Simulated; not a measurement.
# Point defects in Al2Cu

Consider a 12-atom supercell of Al$_{2}$Cu (space group I4/mcm, No. 140; a = 6.0062 Å, c = 4.7905 Å) at its relaxed geometry. It is a doubled primitive cell with the vectors (−a, 0, c), (a/2, −a/2, c/2) and (a/2, a/2, c/2), not the conventional cell.

One neutral defect a cell, atoms relaxed at fixed cell.

Computed with r2SCAN, no SOC, earlier PAW set.

```tsv
case	pressure	largest displacement of a host atom from its site in the perfect cell
perfect supercell	0.1 GPa	–
Li interstitial (started 1.73 Å from the nearest host atom)	9.9 GPa	0.83 Å
Al vacancy	-2.4 GPa	0.11 Å
H interstitial (started 1.73 Å from the nearest host atom)	4.0 GPa	0.30 Å
Pt on a Cu site	3.9 GPa	0.09 Å
Mg on an Al site, unshaken start	2.5 GPa	0.20 Å
```

The cell is small, so the values are those of an ordered compound at a high defect concentration; dilute-limit values will differ. The Mg defect started from the unshaken host sites, in a cell that has no symmetry left (P1); the other defects started slightly shaken. All final runs are without spin polarisation.
